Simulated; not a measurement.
zinc blende BeTe, (111) cell, strained to ZnSe (held in plane at the lattice of ZnSe): strain +1.22 and +1.22 % in plane, -0.50 % along the normal after relaxing.

```xyz
6
Lattice="4.0538 0.0000 0.0000 -2.0269 3.5107 0.0000 0.0000 0.0000 9.7612" Properties=species:S:1:pos:R:3 pbc="T T T"
Be     0.0000     0.0000    -0.0068
Te     0.0000     0.0000     2.4471
Be     0.0000     2.3404     3.2470
Te     0.0000     2.3404     5.7009
Be     2.0269     1.1702     6.5007
Te     2.0269     1.1702     8.9546
```

Levels used, each named beside its values: PBE (plane waves to 420 eV, PAW); r2SCAN (plane waves to 500 eV, PAW); PBE with spin-orbit coupling (plane waves to 420 eV, PAW); HSE06 (plane waves to 420 eV, PAW); HSE06 with spin-orbit coupling (plane waves to 420 eV, PAW). Geometries and values that name no level are of the first. Values not marked SOC have no spin–orbit coupling. Its k-point mesh 9×9×3, Fermi–Dirac width 0.01 eV. HSE06 ran on meshes of its own (6×6×2); its edges and gaps are taken over the mesh and over extra points off it, mostly where PBE has its edges.

All levels ran on one geometry.

| level | mesh | gap (eV) | valence edge over the mean potential (eV) | conduction edge (eV) |
|---|---|---|---|---|
| PBE | 9×9×3 | 1.98 | 0.88 | 2.86 |
| r2SCAN | 9×9×3 | 2.33 | 0.72 | 3.05 |
| HSE06 | 6×6×2 | (withheld) | (withheld) | (withheld) |
| PBE+SOC | 9×9×3 | 1.73 | 1.14 | 2.87 |
| HSE06+SOC | 6×6×2 | (withheld) | (withheld) | (withheld) |

Task: Complete the blanks.

Result: 
- HSE06, gap (eV): 2.65
- HSE06, valence edge over the mean potential (eV): 0.43
- HSE06, conduction edge (eV): 3.08
- HSE06+SOC, gap (eV): 2.38
- HSE06+SOC, valence edge over the mean potential (eV): 0.71
- HSE06+SOC, conduction edge (eV): 3.09
